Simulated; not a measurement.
**AlAs: response to strain**

The parent structure is AlAs in the zinc blende structure (space group F-43m, No. 216; a = 5.678 Å). Axes: x, y, z lie along the cube axes.

Strains are applied to the cell and any free atomic positions relax; under biaxial strain the out-of-plane vector relaxes too.

Computed with r2SCAN/PAW, scalar-relativistic without spin-orbit coupling.

Notes on the quantities. pressure: mean of the normal stresses, compression positive.

```json
[
 {"change": "base", "gap character": "indirect, Γ → X", "pressure": "0.00 GPa", "band gap": "1.82 eV", "volume per atom": "22.88 Å³"},
 {"change": "biaxial strain −3.06 %, plane normal [001], relaxed out of plane", "gap character": "indirect, Γ → X", "pressure": "[?]", "band gap": "1.55 eV", "volume per atom": "[?]"},
 {"change": "biaxial strain +0.74 %, plane normal [001], relaxed out of plane", "gap character": "indirect, Γ → M", "pressure": "-0.58 GPa", "band gap": "1.73 eV", "volume per atom": "23.06 Å³"},
 {"change": "biaxial strain +2.42 %, plane normal [110], relaxed out of plane", "gap character": "indirect, Γ → T", "pressure": "-2.49 GPa", "band gap": "1.65 eV", "volume per atom": "[?]"},
 {"change": "tensor shear ε_xy = −2.71 %", "gap character": "indirect, Γ → X", "pressure": "0.05 GPa", "band gap": "1.41 eV", "volume per atom": "22.86 Å³"},
 {"change": "tensor shear ε_yz = −0.86 %", "gap character": "indirect, Γ → X", "pressure": "0.00 GPa", "band gap": "[?]", "volume per atom": "22.88 Å³"}
]
```

### Question
What belongs in the blanks?

### Answer

- biaxial strain −3.06 %, plane normal [001], relaxed out of plane, pressure: 2.70 GPa
- biaxial strain −3.06 %, plane normal [001], relaxed out of plane, volume per atom: 22.11 Å³
- biaxial strain +2.42 %, plane normal [110], relaxed out of plane, volume per atom: 23.70 Å³
- tensor shear ε_yz = −0.86 %, band gap: 1.72 eV

A biaxial case was relaxed in a doubled cell and then solved in the primitive one. Whether these cells are dynamically stable was not tested. k-point labels follow each cell's own Brillouin zone.
